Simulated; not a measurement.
The reference is SnS$_{2}$ in the CdI2 type structure (space group P-3m1, No. 164; a = 3.6609 Å, c = 5.9642 Å; layered, stacked along the Cartesian z axis). Axes: x lies along a and z along c of the hexagonal cell.

Level of theory: Kohn–Sham DFT with the r2SCAN+rVV10 functional, run with PAW and 500 eV plane waves, scalar-relativistic without spin-orbit coupling.

Strains are applied to the cell and any free atomic positions relax; under biaxial strain the out-of-plane vector relaxes too.

One change was made to it. Results:

| quantity | base | after |
|---|---|---|
| band gap | 1.76 eV | 1.41 eV |
| pressure (mean of the normal stresses, compression positive) | 0.00 GPa | 4.12 GPa |
| smallest direct gap | 2.23 eV | 2.25 eV |

### Question
Which change produced these results?
A. biaxial strain −1.95 %, plane normal [001], relaxed out of plane
B. uniaxial strain ε_zz = +1.34 %
C. uniaxial strain ε_xx = −5.64 %
D. uniaxial strain ε_yy = −3.01 %

### Answer
C, uniaxial strain ε_xx = −5.64 %. For comparison, the band gap in the other runs: biaxial strain −1.95 %, plane normal [001], relaxed out of plane gives 1.80 eV; uniaxial strain ε_zz = +1.34 % gives 1.81 eV; uniaxial strain ε_yy = −3.01 % gives 1.64 eV.

No phonon test of stability was made.
